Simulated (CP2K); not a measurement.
Several settings converged on PbTiO3 (P4mm, 5 atoms in the cell)

```yaml
crystal:
  lattice:
    - [3.98985, 0.00000, 0.00000]
    - [0.00000, 3.98985, 0.00000]
    - [0.00000, 0.00000, 3.98985]
  atoms:
    - { symbol: Ti, position: [0.50000, 0.50000, 0.51253] }
    - { symbol: Pb, position: [0.00000, 0.00000, 0.00000] }
    - { symbol: O, position: [0.50000, 0.00000, 0.50000] }
    - { symbol: O, position: [0.00000, 0.50000, 0.50000] }
    - { symbol: O, position: [0.50000, 0.50000, 0.00000] }
```

Base method: PBE, GPW, DZVP-MOLOPT-SR-GTH basis, GTH-PBE potentials (GTH_POTENTIALS) run with CP2K.

Base settings: CUTOFF = 600 Ry; REL_CUTOFF = 50 Ry; SMEAR/METHOD = FERMI_DIRAC; ELECTRONIC_TEMPERATURE = 232.09 K; KPOINTS/SCHEME = MONKHORST-PACK 3 3 3; XC_FUNCTIONAL = PBE; Ti/BASIS_SET = DZVP-MOLOPT-SR-GTH-q12; Ti/POTENTIAL = GTH-PBE-q12; Pb/BASIS_SET = DZVP-MOLOPT-SR-GTH-q4; Pb/POTENTIAL = GTH-PBE-q4.

**The k-point mesh**

The second cell is the first with its lattice scaled by 0.98.

Only quantities that move along the ladder and can be compared are tabulated.

| KPOINTS/SCHEME | free energy less the last step's (meV/atom) | energy of the compressed cell less the first (meV/atom) | pressure (GPa) | largest difference of a force vector from the last step's (eV/Å) | gap on the mesh (eV) |
|---|---|---|---|---|---|
| MACDONALD 2 2 2 0.25 0.25 0.25 | 160.63 | 26.05 | -0.01 | 1.187 | 1.298 |
| MONKHORST-PACK 3 3 3 | 16.15 | 14.66 | -2.24 | 0.243 | 2.036 |
| MACDONALD 4 4 4 0.125 0.125 0.125 | 4.13 | 14.19 | -2.33 | 0.061 | 1.630 |
| MONKHORST-PACK 5 5 5 | 0.47 | 13.84 | -2.39 | 0.017 | 1.948 |
| MACDONALD 6 6 6 0.08333333333 0.08333333333 0.08333333333 | 0.15 | 13.86 | -2.39 | 0.005 | 1.646 |
| MONKHORST-PACK 7 7 7 | 0.02 | 13.84 | -2.39 | 0.001 | 1.830 |
| MACDONALD 8 8 8 0.0625 0.0625 0.0625 | 0.01 | 13.85 | -2.39 | 0.000 | 1.647 |
| MONKHORST-PACK 9 9 9 | 0.00 | 13.85 | -2.39 | 0.000 | 1.762 |

Coarsest KPOINTS/SCHEME that holds the free energy within 2 meV/atom of the last step, with all finer ones: MONKHORST-PACK 5 5 5; the step before is off by 4.1 meV/atom.

Coarsest KPOINTS/SCHEME that holds the pressure within 0.1 GPa of the last step, with all finer ones: MACDONALD 4 4 4 0.125 0.125 0.125; the step before is off by 0.15 GPa.

The energy difference between the two cells stays within 1 meV/atom of the last step's from MONKHORST-PACK 3 3 3 on, the total only from MONKHORST-PACK 5 5 5 on: much of the error is common to both cells and cancels.

The gap on the mesh jumps up and down from mesh to mesh; it is no smooth measure of convergence.

**Shifted k-point meshes**

Shifted meshes do not hold Γ, so a gap read on them misses any band edge there.

Only quantities that move along the ladder and can be compared are tabulated.

```csv
KPOINTS/SCHEME,free energy less the last step's (meV/atom),pressure (GPa),largest difference of a force vector from the last step's (eV/Å),gap on the mesh (eV)
MONKHORST-PACK 2 2 2,-26.17,-2.19,0.484,3.396
MACDONALD 3 3 3 0.1666666667 0.1666666667 0.1666666667,-15.33,-2.60,0.149,2.478
MONKHORST-PACK 4 4 4,-3.11,-2.44,0.048,2.488
MACDONALD 5 5 5 0.1 0.1 0.1,-0.42,-2.39,0.014,2.157
MONKHORST-PACK 6 6 6,-0.14,-2.39,0.004,2.176
MACDONALD 7 7 7 0.07142857143 0.07142857143 0.07142857143,-0.01,-2.39,0.001,1.967
MONKHORST-PACK 8 8 8,-0.01,-2.39,0.000,1.996
MACDONALD 9 9 9 0.05555555556 0.05555555556 0.05555555556,0.00,-2.39,0.000,1.845
```

Coarsest KPOINTS/SCHEME that holds the forces within 0.01 eV/Å of the last step, with all finer ones: MONKHORST-PACK 6 6 6; the step before is off by 0.014 eV/Å.

Coarsest KPOINTS/SCHEME that holds the free energy within 2 meV/atom of the last step, with all finer ones: MACDONALD 5 5 5 0.1 0.1 0.1; the step before is off by 3.1 meV/atom.

The gap on the mesh jumps up and down from mesh to mesh; it is no smooth measure of convergence.

**The width of Fermi-Dirac smearing**

The mesh stays at the base's, so the ladder's end is converged at best in this setting alone.

Only quantities that move along the ladder and can be compared are tabulated; the gap is left out on so coarse a mesh.

```csv
ELECTRONIC_TEMPERATURE,free energy less the last step's (meV/atom),pressure (GPa),largest difference of a force vector from the last step's (eV/Å)
11604.5 K,-376.05,7.23,0.711
5802.26 K,-40.17,-0.71,0.279
2320.9 K,-0.49,-2.20,0.013
1160.45 K,0.00,-2.24,0.000
```

Widest ELECTRONIC_TEMPERATURE that holds the pressure within 0.1 GPa of the last step, with all finer ones: 2320.9 K; the step before is off by 1.5 GPa.

Widest ELECTRONIC_TEMPERATURE that holds the forces within 0.02 eV/Å: not settled: the last two steps still differ by 0.013 eV/Å, over half the tolerance, so the ladder does not show it.

Widest ELECTRONIC_TEMPERATURE that holds the free energy within 2 meV/atom of the last step, with all finer ones: 2320.9 K; the step before is off by 40 meV/atom.

On the base run: the starting cell has typed, rounded lattice constants, without a prior relaxation at this level. Its lattice was rescaled by up to half a per cent. One atom was moved a little off its site on purpose. Spin-orbit coupling is off. Values carry the incompleteness of an atom-centred basis. Another mesh or the band path of this cell gives a smaller gap, so this value is not converged in the mesh.
